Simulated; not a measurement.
**WC: response to strain**

The reference is WC (space group P-6m2, No. 187; a = 2.922 Å, c = 2.846 Å; relaxed with 0.1 eV smearing).

Strains are applied to the cell and any free atomic positions relax.

The values are results of PBE, scalar-relativistic without spin-orbit coupling, not measurements.

Candidates:
(a) isotropic strain −0.59 %
(b) isotropic strain +5.47 %
(c) isotropic strain +2.58 %

Notes on the quantities. energy relative to the base: free energy F.

**Question.** Order them by energy relative to the base, highest first.

**Answer.** (b) isotropic strain +5.47 % (+0.287 eV/atom), (c) isotropic strain +2.58 % (+70 meV/atom), (a) isotropic strain −0.59 % (+4.0 meV/atom)

Stability against distortions was not tested. All final runs are without spin polarisation.
